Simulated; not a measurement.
Start of a relaxation of (CaO)6/(ZrC)6 rock salt (001) superlattice on CaO:

```xyz
24
Lattice="3.4162 0.0000 0.0000 0.0000 3.4162 0.0000 0.0000 0.0000 28.3256" Properties=species:S:1:pos:R:3 pbc="T T T"
Ca     0.0000     0.0000     0.0000
O      1.7081     1.7081     0.0000
Ca     1.7081     1.7081     2.4156
O      0.0000     0.0000     2.4156
Ca     0.0000     0.0000     4.8312
O      1.7081     1.7081     4.8312
Ca     1.7081     1.7081     7.2469
O      0.0000     0.0000     7.2469
Ca     0.0000     0.0000     9.6625
O      1.7081     1.7081     9.6625
Ca     1.7081     1.7081    12.0781
O      0.0000     0.0000    12.0781
Zr     0.0000     0.0000    14.4386
C      1.7081     1.7081    14.4386
Zr     1.7081     1.7081    16.7439
C      0.0000     0.0000    16.7439
Zr     0.0000     0.0000    19.0492
C      1.7081     1.7081    19.0492
Zr     1.7081     1.7081    21.3545
C      0.0000     0.0000    21.3545
Zr     0.0000     0.0000    23.6598
C      1.7081     1.7081    23.6598
Zr     1.7081     1.7081    25.9652
C      0.0000     0.0000    25.9652
```

The numbers are results of PBE (plane waves to 420 eV, PAW), not measurements. Spin–orbit coupling is left out. Its k-point mesh 11×11×2, Fermi–Dirac width 0.05 eV.

Held fixed: cell quantities a, b, angles; free forces relaxed under 0.02 eV/Å.

Question: What does it relax into, and how much energy is released?

Answer: The energy falls by 0.109 eV, and the end has space group P4/nmm, which the start had and the run cannot lower.

```xyz
24
Lattice="3.4162 0.0000 0.0000 0.0000 3.4162 0.0000 0.0000 0.0000 28.5970" Properties=species:S:1:pos:R:3 pbc="T T T"
Ca     0.0000     0.0000     0.0660
O      1.7081     1.7081     0.0133
Ca     1.7081     1.7081     2.4737
O      0.0000     0.0000     2.4868
Ca     0.0000     0.0000     4.8906
O      1.7081     1.7081     4.8864
Ca     1.7081     1.7081     7.3032
O      0.0000     0.0000     7.3074
Ca     0.0000     0.0000     9.7201
O      1.7081     1.7081     9.7070
Ca     1.7081     1.7081    12.1279
O      0.0000     0.0000    12.1805
Zr     0.0000     0.0000    14.5907
C      1.7081     1.7081    14.5946
Zr     1.7081     1.7081    16.9067
C      0.0000     0.0000    16.8869
Zr     0.0000     0.0000    19.2286
C      1.7081     1.7081    19.2278
Zr     1.7081     1.7081    21.5623
C      0.0000     0.0000    21.5630
Zr     0.0000     0.0000    23.8842
C      1.7081     1.7081    23.9039
Zr     1.7081     1.7081    26.2002
C      0.0000     0.0000    26.1963
```
